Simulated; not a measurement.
```
CELL_PARAMETERS angstrom
      7.54436     4.35589    -0.00381
     -2.51244     4.35183     0.00006
     -0.00521    -0.00283    13.56145
ATOMIC_POSITIONS crystal
  Ga 0.99591 0.00193 0.85724
  Ga 0.50429 0.49836 0.85558
  Ga 0.33269 0.99989 0.18838
  Ga 0.16646 0.50025 0.52317
  Al 0.83341 0.49993 0.18439
  Ga 0.66690 0.99983 0.52228
  Ga 0.99921 0.99890 0.35495
  Ga 0.50043 0.50144 0.35525
  Ga 0.33602 0.00279 0.69072
  Ga 0.16375 0.50030 0.02242
  Ga 0.83094 0.49730 0.69187
  Ga 0.66906 0.99934 0.02300
  Ga 0.99754 0.00001 0.14430
  Ga 0.50220 0.49987 0.14396
  Ga 0.33356 0.99981 0.47768
  Ga 0.16649 0.50113 0.81154
  Ga 0.83329 0.50047 0.47827
  Al 0.66771 0.99917 0.81665
  Ga 0.99948 0.99772 0.64535
  Ga 0.50107 0.50241 0.64547
  Ga 0.33455 0.99983 0.97656
  Ga 0.16411 0.49797 0.31024
  Al 0.83227 0.49961 0.98039
  Ga 0.66908 0.00213 0.30887
  O  0.01496 0.65127 0.41656
  O  0.51554 0.15239 0.41545
  O  0.34936 0.65073 0.75042
  O  0.18046 0.15101 0.08313
  O  0.84103 0.14515 0.75284
  O  0.68710 0.64564 0.08175
  O  0.81837 0.15099 0.41579
  O  0.31798 0.65174 0.41615
  O  0.15092 0.15137 0.75147
  O  0.97798 0.64802 0.08251
  O  0.65247 0.66573 0.75174
  O  0.48623 0.15100 0.08237
  O  0.98446 0.34688 0.58446
  O  0.48498 0.84949 0.58325
  O  0.31878 0.34997 0.91651
  O  0.15008 0.84926 0.24916
  O  0.81507 0.83527 0.91647
  O  0.65933 0.35267 0.24685
  O  0.83328 0.80265 0.58327
  O  0.33424 0.30331 0.58449
  O  0.16523 0.80414 0.91724
  O  0.99291 0.30974 0.24758
  O  0.67530 0.30329 0.91599
  O  0.50095 0.80390 0.24854
  O  0.18211 0.84891 0.58382
  O  0.68169 0.34922 0.58401
  O  0.51860 0.85402 0.91453
  O  0.34872 0.34906 0.24929
  O  0.00696 0.35279 0.91880
  O  0.84698 0.83539 0.24681
  O  0.16604 0.19700 0.41583
  O  0.66689 0.69717 0.41618
  O  0.50802 0.19122 0.75284
  O  0.33376 0.69639 0.08237
  O  0.99952 0.69574 0.75040
  O  0.83327 0.20709 0.08259
```

The mixing enthalpy is taken against the end members in the corundum type (which need not be the stable form of Ga2O3), relaxed in the same cell and mesh.

These are PBE (plane waves to 420 eV, PAW) values and carry that method's errors. No spin–orbit coupling; PBE gaps are too small against experiment. Its k-point mesh 3×4×2, Fermi–Dirac width 0.01 eV.

**Question.** Give the composition and order of this alloy cell, and its volume, bond lengths, mixing enthalpy and gap.

**Answer.** A 60-atom cell of (Al,Ga)2O3 started in the corundum structure, site fractions Al 0.125, Ga 0.875, short-range order +0.05 among the nearest mixed sites (0 is random, a negative value favours unlike neighbours), space group P1 at the end.
The volume per atom comes out as 9.89 Å³, the Ga–O bonds (within 1.22 times the sum of covalent radii) is 2.025 Å on average, from 1.936 to 2.154 (126) and the Al–O bonds (within 1.22 times the sum of covalent radii) comes out as 1.957 Å on average, from 1.887 to 2.039 (18). The mixing enthalpy per site of the mixed sublattice is 13 meV and the departure of the mean lattice parameter from Vegard's line comes out as under 0.15 %, inside the noise of the relaxations. The PBE gap over the mesh and listed points off it is 2.71 eV.
